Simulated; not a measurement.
```
CELL_PARAMETERS angstrom
      5.47016    -0.00006    -0.03473
      8.20451    13.67500    -0.09171
     -0.45198     0.61250    27.69003
ATOMIC_POSITIONS crystal
  Si 0.04853 0.99434 0.03792
  Si 0.20108 0.20277 0.04327
  Si 0.41661 0.40080 0.04444
  Si 0.62571 0.60015 0.04449
  Si 0.79629 0.80754 0.03972
  Si 0.22604 0.07834 0.99071
  Si 0.14815 0.34412 0.99639
  Si 0.66889 0.46457 0.99736
  Si 0.59212 0.72924 0.99422
  Si 0.00802 0.87674 0.99034
  Si 0.53814 0.00026 0.14135
  Si 0.73677 0.19511 0.14291
  Si 0.93251 0.39781 0.14474
  Si 0.13240 0.59895 0.14458
  Si 0.33570 0.79652 0.14007
  Si 0.63786 0.09909 0.08939
  Si 0.82281 0.29939 0.09615
  Si 0.03113 0.49909 0.09655
  Si 0.21256 0.69856 0.09132
  Si 0.43029 0.90148 0.09348
  Si 0.06465 0.99063 0.24008
  Si 0.25106 0.19431 0.24133
  Si 0.44476 0.39549 0.24196
  Si 0.64824 0.59615 0.24298
  Si 0.85111 0.79412 0.24075
  Si 0.14737 0.09617 0.19158
  Si 0.34619 0.29463 0.19238
  Si 0.54143 0.49764 0.19380
  Si 0.73627 0.69661 0.19210
  Si 0.94733 0.89488 0.19034
  Si 0.59366 0.98256 0.33997
  Si 0.77491 0.18697 0.33406
  Si 0.94617 0.39766 0.34130
  Si 0.15923 0.59510 0.34266
  Si 0.37299 0.78873 0.34305
  Si 0.66570 0.08714 0.28802
  Si 0.85894 0.29535 0.28992
  Si 0.05527 0.49554 0.29249
  Si 0.25581 0.69414 0.29208
  Si 0.46623 0.88874 0.29156
  Si 0.12438 0.98030 0.43914
  Si 0.29207 0.18389 0.42403
  Si 0.47684 0.38460 0.43348
  Si 0.65539 0.60363 0.44815
  Si 0.86278 0.79067 0.44950
  Si 0.18020 0.08195 0.38262
  Si 0.38386 0.28941 0.38087
  Si 0.55826 0.50036 0.39455
  Si 0.77807 0.69177 0.39472
  Si 0.99026 0.88172 0.39521
  Si 0.75986 0.95500 0.53640
  Si 0.61597 0.13430 0.54946
  Si 0.94031 0.37456 0.53422
  Si 0.28312 0.52907 0.54002
  Si 0.53500 0.71051 0.52314
  Si 0.67669 0.07071 0.47306
  Si 0.91841 0.27693 0.47324
  Si 0.06821 0.47569 0.48535
  Si 0.06602 0.71561 0.53042
  Si 0.45928 0.87213 0.50286
  Mo 0.65662 0.38608 0.60829
  Mo 0.05196 0.47656 0.60420
  Mo 0.84484 0.67466 0.60031
  Mo 0.46206 0.58431 0.60633
  Mo 0.61504 0.87839 0.59914
  Mo 0.23258 0.77979 0.60206
  Mo 0.03634 0.97898 0.60474
  Mo 0.85387 0.17897 0.61254
  Mo 0.42921 0.07496 0.61149
  Mo 0.25521 0.27605 0.60793
  Mo 0.06471 0.22814 0.68632
  Mo 0.45658 0.32898 0.68483
  Mo 0.25430 0.53020 0.68264
  Mo 0.86283 0.42903 0.68425
  Mo 0.05462 0.72943 0.68107
  Mo 0.65985 0.62855 0.68280
  Mo 0.46454 0.82357 0.68132
  Mo 0.26140 0.02115 0.68591
  Mo 0.86175 0.92374 0.68258
  Mo 0.66654 0.12511 0.68627
  Mo 0.47901 0.07025 0.76313
  Mo 0.87716 0.17334 0.76348
  Mo 0.66994 0.37664 0.76268
  Mo 0.27659 0.27438 0.76302
  Mo 0.46881 0.57521 0.76234
  Mo 0.07127 0.47566 0.76272
  Mo 0.87161 0.67354 0.76220
  Mo 0.67465 0.87105 0.76222
  Mo 0.26968 0.77379 0.76206
  Mo 0.07741 0.97001 0.76235
  Mo 0.88830 0.91915 0.84241
  Mo 0.29671 0.01869 0.84196
  Mo 0.09564 0.21947 0.84031
  Mo 0.70127 0.11809 0.84046
  Mo 0.88710 0.42141 0.84253
  Mo 0.48850 0.32173 0.84155
  Mo 0.28638 0.52130 0.84241
  Mo 0.07766 0.72222 0.84099
  Mo 0.68048 0.62172 0.84099
  Mo 0.48117 0.82121 0.84190
  Mo 0.29148 0.76853 0.91865
  Mo 0.69328 0.86627 0.92139
  Mo 0.51390 0.06450 0.91923
  Mo 0.10136 0.97085 0.92138
  Mo 0.31705 0.26382 0.91619
  Mo 0.90566 0.17011 0.91538
  Mo 0.70813 0.36541 0.91892
  Mo 0.48378 0.56907 0.91890
  Mo 0.09130 0.46753 0.91977
  Mo 0.89116 0.66541 0.91722
  Mg 0.51548 0.31178 0.52972
  Mg 0.13486 0.09914 0.52070
  Mg 0.68143 0.20308 0.00612
  Mg 0.13179 0.59406 0.00833
```

The first 60 atoms are the substrate (Si), the rest the film (Mo).

The numbers are results of PBE (plane waves to 420 eV, PAW), not measurements. Scalar-relativistic, without spin–orbit coupling; the runs are not spin-polarised; PBE gaps are too small against experiment. Its k-point mesh 6×2×1, Fermi–Dirac width 0.05 eV.

Problem. Describe the bonding at the interfaces and give the barriers.

Solution. A periodic stack without vacuum, bcc Mo (1 1 0) on silicon (0 0 1), 2 Mg added to 5 surface sites at each interface (film strained to the substrate, started from cuts of the bulks and a machine-learned relaxation; slabs Si60 and Mo50Mg4): substrate slab Si60, film Mo50Mg4, surface cells [[0, -1], [5, 1]] and [[3, 1], [8, 6]], film strained by +1.2 and +4.6 %, outermost planes Si/Si and Mo/Mo as cut, which need not be the usual terminations. The heights below are negative because Mg, counted with the film, sits deeper than the outermost Si atoms.
```
Item                                                                                         Result
--------------------------------------------------------------------------------  -----------------
interface area                                                                              74.8 Å²
period                                                                                      27.69 Å
heights between the nearest atoms of the two slabs at the two interfaces          -0.80 and -0.50 Å
Mo–Si contacts across the interfaces within 1.22 times the sum of covalent radii    38, mean 2.72 Å
Mg–Si contacts across the interfaces within 1.22 times the sum of covalent radii    27, mean 2.85 Å
hole barrier (PBE)                                                                          0.42 eV
electron barrier (PBE)                                                                      0.19 eV
```
